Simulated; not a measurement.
**Converging the k-point mesh: HfO2 (I4mm, 3 atoms in the cell)**

```xyz
3
Lattice="0.0000 2.5324 2.5324 2.5324 0.0000 2.5324 2.5324 2.5324 0.0000" Properties=species:S:1:pos:R:3 pbc="T T T"
Hf     0.0000     0.0000     0.0500
O      1.2662     1.2662     1.2662
O      3.7986     3.7986     3.7986
```

Method of the run: PBE (plane waves, PAW).

Base settings: basis.ecutwfc = 420 eV; kpoints.mp_grid.grid = 8 8 8; hamiltonian.xc = pbe; hamiltonian.pseudopotentials = {kind: paw} (the program's default PAW files); scf.occupations.method = fermi_dirac; scf.occupations.width = 0.02 eV.

The second cell is the first with its lattice scaled by 0.98.

Only quantities that move along the ladder and can be compared are tabulated.

The count of work is k-points × plane waves × bands × iterations; it is no time. 

The starting cell has typed, rounded lattice constants, without a prior relaxation at this level. Its lattice was rescaled by up to half a per cent. One atom was moved a little off its site on purpose. Spin-orbit coupling is off. In the base run, with a pressure of about 5 GPa the cell is away from its equilibrium volume at this level. The program's pressure includes its estimate of the finite-basis (Pulay) stress.

Steps (kpoints.mp_grid.grid): 2 2 2; 3 3 3; 4 4 4; 5 5 5; 6 6 6; 7 7 7; 8 8 8; 9 9 9; 10 10 10; 11 11 11; 12 12 12; 13 13 13; 15 15 15; 16 16 16; 18 18 18; 20 20 20; 22 22 22; 24 24 24.

Question: What is the coarsest kpoints.mp_grid.grid that holds the forces within 0.02 eV/Å of the last step, with all finer ones?

Answer: 4 4 4, at 0.012 of the last step's count of work; the step before is off by 0.022 eV/Å.

Question: What is the coarsest kpoints.mp_grid.grid that holds the pressure within 0.1 GPa of the last step, with all finer ones?

Answer: 3 3 3, at 0.0066 of the last step's count of work; the step before is off by 4.1 GPa.

```tsv
kpoints.mp_grid.grid	free energy less the last step's (meV/atom)	energy of the compressed cell less the first (meV/atom)	pressure (GPa)	largest difference of a force vector from the last step's (eV/Å)	gap on the mesh (eV)	count of work / last
2 2 2	172.62	73.27	9.36	0.335	3.610	0.0044
3 3 3	2.98	55.05	5.22	0.022	4.510	0.0066
4 4 4	0.17	55.28	5.23	0.001	3.796	0.012
5 5 5	0.08	55.24	5.24	0.000	4.085	0.017
6 6 6	0.14	55.31	5.24	0.000	3.796	0.028
7 7 7	0.01	55.56	5.24	0.000	3.977	0.038
8 8 8	-0.02	55.52	5.23	0.000	3.796	0.056
9 9 9	-0.02	55.45	5.23	0.000	3.909	0.071
10 10 10	0.00	55.43	5.23	0.000	3.796	0.096
11 11 11	-0.01	55.44	5.23	0.000	3.871	0.12
12 12 12	0.03	55.40	5.23	0.000	3.796	0.15
13 13 13	0.00	55.42	5.23	0.000	3.850	0.18
15 15 15	-0.03	55.45	5.23	0.000	3.836	0.27
16 16 16	0.01	55.43	5.23	0.000	3.796	0.33
18 18 18	0.00	55.43	5.23	0.000	3.796	0.45
20 20 20	-0.01	55.44	5.23	0.000	3.796	0.60
22 22 22	-0.01	55.44	5.23	0.000	3.796	0.78
24 24 24	0.00	55.43	5.23	0.000	3.796	1.0
```

The energy difference between the two cells stays within 1 meV/atom of the last step's from 3 3 3 on, the total only from 4 4 4 on: much of the error is common to both cells and cancels.

The gap on the mesh jumps up and down from mesh to mesh; it is no smooth measure of convergence.

Keys are those of the program.
